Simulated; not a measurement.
Start of a relaxation of wurtzite ZnO, (11-20) cell, strained to AlN (held in plane at the lattice of AlN):

```xyz
8
Lattice="5.4218 0.0000 0.0000 0.0000 5.0182 0.0000 0.0000 0.0000 3.4091" Properties=species:S:1:pos:R:3 pbc="T T T"
Zn     0.0000     0.0000     0.0000
O      0.0000     1.8868     0.0000
Zn     3.6145     2.5091     0.0000
O      3.6145     4.3959     0.0000
Zn     2.7109     0.0000     1.7046
O      2.7109     1.8868     1.7046
Zn     0.9036     2.5091     1.7046
O      0.9036     4.3959     1.7046
```

Method: PBE (plane waves to 420 eV, PAW). Scalar-relativistic, without spin–orbit coupling. Its k-point mesh 6×6×9, Fermi–Dirac width 0.01 eV.

Held fixed: cell quantities a, b, angles; free forces relaxed under 0.01 eV/Å.

### Question
What does it relax into, and how much energy is released?

### Answer
The energy falls by 0.264 eV, and the end has space group Cmc2_1, which the start had and the run cannot lower.

```xyz
8
Lattice="5.4218 0.0000 0.0000 0.0000 5.0182 0.0000 0.0000 0.0000 3.4661" Properties=species:S:1:pos:R:3 pbc="T T T"
Zn     0.0306    -0.0509     0.0000
O      0.0736     1.9377     0.0000
Zn     3.5839     2.4582     0.0000
O      3.5409     4.4468     0.0000
Zn     2.7415    -0.0509     1.7330
O      2.7845     1.9377     1.7330
Zn     0.8730     2.4582     1.7330
O      0.8300     4.4468     1.7330
```
